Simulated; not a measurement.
Start of a relaxation of tetragonal MoSi2 (1 1 0) on zinc-blende InSb (1 1 1) (film strained to the substrate, faces as cut), prepared with a machine-learned potential:

```
CELL_PARAMETERS angstrom
      4.69342     0.00000     0.04358
      2.34671     4.06463     0.02166
      0.04788     1.01392    25.44001
ATOMIC_POSITIONS crystal
  In 0.86113 0.03992 0.15123
  In 0.23312 0.33262 0.30352
  In 0.63254 0.62744 0.45526
  In 0.73940 0.92622 0.60150
  Sb 0.04766 0.02432 0.03853
  Sb 0.19902 0.36318 0.19111
  Sb 0.56821 0.65598 0.34232
  Sb 0.96897 0.95156 0.49657
  Mo 0.04752 0.90835 0.69724
  Mo 0.04720 0.39178 0.77813
  Mo 0.05491 0.87755 0.86695
  Mo 0.05610 0.36480 0.94871
  Si 0.37277 0.25435 0.69161
  Si 0.71674 0.56432 0.69076
  Si 0.38929 0.73250 0.77997
  Si 0.71462 0.04222 0.78018
  Si 0.38556 0.21387 0.86423
  Si 0.71525 0.52573 0.86469
  Si 0.39246 0.68899 0.95382
  Si 0.71636 0.01007 0.95247
```

Computed with PBE (plane waves to 420 eV, PAW). Scalar-relativistic, without spin–orbit coupling; the runs are not spin-polarised. Its k-point mesh 8×8×1, Fermi–Dirac width 0.05 eV.

Held fixed: cell quantities a, b, gamma; free forces relaxed under 0.04 eV/Å.

Task: What does it relax into, and how much energy is released?

Result: The energy falls by 1.207 eV, and the end has space group P1.

```
CELL_PARAMETERS angstrom
      4.69352     0.00106    -0.03169
      2.34661     4.06354     0.09891
     -0.35565     1.73257    24.98341
ATOMIC_POSITIONS crystal
  In 0.71570 0.01160 0.13931
  In 0.16166 0.23005 0.29487
  In 0.55369 0.44909 0.44830
  In 0.96727 0.89500 0.59566
  Sb 0.17085 0.82232 0.04821
  Sb 0.06933 0.31879 0.17992
  Sb 0.51075 0.54040 0.33359
  Sb 0.90438 0.76109 0.48827
  Mo 0.01269 0.03988 0.69499
  Mo 0.04854 0.48534 0.78214
  Mo 0.08565 0.93075 0.87248
  Mo 0.11943 0.37922 0.96015
  Si 0.33796 0.36210 0.69159
  Si 0.68357 0.68872 0.69191
  Si 0.37944 0.81909 0.78175
  Si 0.71714 0.15022 0.78144
  Si 0.40913 0.26903 0.87252
  Si 0.76535 0.59113 0.87213
  Si 0.47279 0.70156 0.95836
  Si 0.77354 0.05039 0.96120
```
